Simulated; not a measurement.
MoS₂ (R3m, No. 160, 3 atoms in the cell; start mp-1434; the 3R polytype; the commoner 2H polytype has another space group), treated with dielectric-dependent PBEsol hybrid (plane waves, PAW).

Numerical settings: plane-wave cutoff 460 eV, 10×10×10 k mesh, Fermi–Dirac smearing 0.01 eV, no spin polarisation, exact-exchange fraction 0.084 as found, scalar-relativistic PAW data made under PBE.

Cell (relaxed with PBEsol):

```
CELL_PARAMETERS angstrom
      1.57156     0.90734     6.28573
     -1.57156     0.90734     6.28573
      0.00000    -1.81468     6.28573
ATOMIC_POSITIONS crystal
  Mo 0.99977 0.99977 0.99977
  S  0.41575 0.41575 0.41575
  S  0.25050 0.25050 0.25050
```

Question: Give the computed band gap, smallest direct gap on the k points sampled and direct gap at Γ.

Answer: 
- band gap = 1.41 eV
- smallest direct gap on the k points sampled = 2.42 eV (at (0, 0.3, −0.3), near K; the mesh misses K itself, where the direct gap of MoS₂ is smallest, so the true value is lower)
- direct gap at Γ = 3.89 eV

Note: cell and atoms aren't relaxed at this level (largest force component 0.15 eV/Å, pressure -1.1 GPa); the cell has widely spaced layers and the level no dispersion term, so their spacing and the moduli can rest on weak binding.

Spin–orbit coupling is not included.

The computed numbers hold no vibrational or temperature effects.

A start named mp-… is a Materials Project structure, which need not be a measured phase.
